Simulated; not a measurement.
The parent structure is BN in the h-BN type structure (space group P6_3/mmc, No. 194; a = 2.506 Å, c = 6.616 Å; layered, stacked along the Cartesian z axis). Axes: x lies along a and z along c of the hexagonal cell.

Modification: the cell is compressed by 5.33 % along y with no lateral relaxation; the atoms relax in the strained cell.

Levels (PAW, earlier PAW set): PBE-D3(BJ) (420 eV, no spin-orbit coupling); r2SCAN (500 eV, no SOC).

The geometry is relaxed with PBE-D3(BJ).

| Item | Value |
|---|---|
| PBE-D3(BJ) gap character | indirect, Y–C₀ (80 % along) → S |
| PBE-D3(BJ) lowest conduction level above the VBM at special points | S 4.19 eV; Y 4.42 eV; R 4.60 eV; E₀ 4.72 eV |
| PBE-D3(BJ) smallest direct gap | 4.68 eV |

Problem. What does r2SCAN give at this geometry for the gap character, lowest conduction level above the VBM at special points and smallest direct gap?

Solution. The gap character remains indirect, Y–C₀ (80 % along) → S; the lowest conduction level above the VBM at special points goes from S 4.19 eV; Y 4.42 eV; R 4.60 eV; E₀ 4.72 eV to S 4.73 eV; Y 4.98 eV; R 5.15 eV; E₀ 5.37 eV; the smallest direct gap grows by 0.61 eV (4.68 eV → 5.29 eV).

Single points use the geometry relaxed with PBE-D3(BJ). Whether these cells are dynamically stable was not tested. k-point labels follow each cell's own Brillouin zone.
